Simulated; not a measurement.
Some atoms of an NVE trajectory of Li3OCl (antiperovskite; a metastable compound), cell Li81Cl27O27, with the crystal as the starting point [in the run: it stayed crystalline; mean temperature 296 K (target 300 K); density 1.99 g/cm³]; time step 1.5 fs, velocity Verlet. Calculation: PBE (plane waves, PAW). On the run's last frame a denser k-mesh moved the forces by 0.002 eV/Å rms, the static pressure by -0.06 GPa and the free energy by -2 meV/atom, which is about how far such values are converged.

```csv
atom,mass (u),x y z (Å),v (Å/fs),F (eV/Å)
O6,15.999,2.09809 2.00484 5.67659,0.005440 0.001298 0.006304,0.0555 -0.9167 0.7907
Cl22,35.450,0.02297 3.75438 4.08280,0.001883 0.005156 0.000375,0.0284 0.4072 -0.3878
Li88,6.940,6.02150 9.67998 7.86767,0.001818 0.002582 -0.005865,0.0094 -0.0001 -0.2585
Li113,6.940,10.22446 5.85497 3.88959,0.005975 0.001616 0.000971,-0.3668 -0.2107 -0.2437
```

Task: Give their positions one step later.

Result: x' = x + vΔt + FΔt²/(2m), with 1 eV/(Å·u) = 0.0096485 Å/fs².
| atom | x' y' z' (Å) |
|---|---|
| O6 | 2.10629 2.00616 5.68658 |
| Cl22 | 0.02580 3.76224 4.08324 |
| Li88 | 6.02424 9.68385 7.85847 |
| Li113 | 10.23285 5.85706 3.89066 |
